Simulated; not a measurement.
Consider interstitial H in beta Si3N4, charge state +1. The step: one H atom jumps by itself; the atom moves 1.88 Å along (0.17, 0.03, -0.50) of the unit cell; the moving atom starts with neighbours N at 1.04; Si at 2.18 Å and ends with N at 1.04; Si at 2.18 Å. DFT values are from the program (plane-wave PAW, 420 eV unless said) in a cell of 224 host sites, spin-restricted, static, with no finite-size correction. The charge state is imposed; whether it is stable for some Fermi level was not computed. Sites that were not tried may lie lower. The start lies 0.32 eV above the lowest site run (PBE). For the PBE band: the program found a first-order saddle point.

```csv
Level,Forward barrier (eV),Cost of the band or of the saddle's single point
"PBE, the Γ point alone, band relaxed",1.32,roughly 3 core-hours
"PBE, a 2×2×2 k-point mesh shifted by half a step along c, same geometries",1.32,around 29 core-minutes (rough)
"r2SCAN at 500 eV, the Γ point alone, same geometries",…,very roughly 8 core-minutes
"HSE06, Γ point alone, same geometries",1.50,around 70 core-minutes (rough)
```

What belongs in the gaps?


- r2SCAN at 500 eV, the Γ point alone, same geometries, Forward barrier (eV): 1.45

The program is a quantum-chemistry and plane-wave code.
